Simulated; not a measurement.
Start of a relaxation of zinc blende InAs, (111) cell, strained to InSb (held in plane at the lattice of InSb):

```xyz
6
Lattice="4.6925 0.0000 0.0000 -2.3462 4.0638 0.0000 0.0000 0.0000 10.1940" Properties=species:S:1:pos:R:3 pbc="T T T"
In     0.0000     0.0000     0.0000
As     0.0000     0.0000     2.5485
In     0.0000     2.7092     3.3980
As     0.0000     2.7092     5.9465
In     2.3462     1.3546     6.7960
As     2.3462     1.3546     9.3445
```

Calculation: PBE (plane waves to 420 eV, PAW). Spin–orbit coupling is left out. Its k-point mesh 9×9×3, Fermi–Dirac width 0.01 eV.

Held fixed: cell quantities a, b, angles; free forces relaxed under 0.01 eV/Å.

**Question.** What does it relax into, and how much energy is released?

**Answer.** The energy falls by 0.166 eV, and the end has space group R3m, which the start had and the run cannot lower.

```xyz
6
Lattice="4.6925 0.0000 0.0000 -2.3462 4.0638 0.0000 0.0000 0.0000 10.3161" Properties=species:S:1:pos:R:3 pbc="T T T"
In     0.0000     0.0000    -0.0529
As     0.0000     0.0000     2.6319
In     0.0000     2.7092     3.3858
As     0.0000     2.7092     6.0706
In     2.3462     1.3546     6.8245
As     2.3462     1.3546     9.5093
```
